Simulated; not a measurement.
The parent structure is BN in the zinc blende structure (space group F-43m, No. 216).

```xyz
2
Lattice="0.0000 1.8123 1.8123 1.8123 0.0000 1.8123 1.8123 1.8123 0.0000" Properties=species:S:1:pos:R:3 pbc="T T T"
B      0.0000     0.0000     0.0000
N      0.9062     0.9062     0.9062
```

Cartesian axes are those of the cell as printed.

All numbers come from PBE (plane waves to 420 eV, PAW, no SOC).

Strains are applied to the cell and any free atomic positions relax.

One change was made to it. Results:

The smallest direct gap falls by 0.157 eV (8.79 eV → 8.64 eV); the energy rises by 9.2 meV/atom; the valence-band top at Γ (three highest levels, from the VBM) becomes 0.00, -0.24, -0.24 eV (base: 0.00, 0.00, 0.00 eV); the band gap falls by 0.427 eV (4.46 eV → 4.04 eV).

Name the change that was made.
A. uniaxial strain ε_zz = −1.50 %
B. uniaxial strain ε_zz = −0.50 %
C. uniaxial strain ε_zz = −2.50 %
D. uniaxial strain ε_zz = +1.00 %
E. uniaxial strain ε_zz = +2.50 %

C, uniaxial strain ε_zz = −2.50 %. For comparison, the band gap in the other runs: uniaxial strain ε_zz = +2.50 % gives 4.22 eV; uniaxial strain ε_zz = +1.00 % gives 4.36 eV; uniaxial strain ε_zz = −0.50 % gives 4.38 eV; uniaxial strain ε_zz = −1.50 % gives 4.21 eV.

No phonon test of stability was made.

The program is a first-principles code.
